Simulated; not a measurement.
**Thickness series in InP**

The reference is InP in the zinc blende structure (space group F-43m, No. 216).

```
CELL_PARAMETERS angstrom
      0.00000     2.97990     2.97990
      2.97990     0.00000     2.97990
      2.97990     2.97990     0.00000
ATOMIC_POSITIONS crystal
  P  0.75000 0.75000 0.75000
  In 0.00000 0.00000 0.00000
```

Cartesian axes are those of the cell as printed.

Free-standing slabs (2 atom(s) a layer) normal to [110] with 15 Å of vacuum; in-plane cell held at bulk.

The values are results of PBE (PAW, without spin-orbit coupling), earlier PAW set, not measurements.

Candidates:
(a) 6 layers
(b) 2 layers
(c) 3 layers
(d) 5 layers

Before the change:

| Property | Value |
|---|---|
| Band gap | 0.44 eV |

Problem. Order them by band gap, highest first.

Solution. (b) 2 layers (1.83 eV), (d) 5 layers (1.05 eV), (a) 6 layers (1.00 eV), (c) 3 layers (0.74 eV)

No phonon test of stability was made.
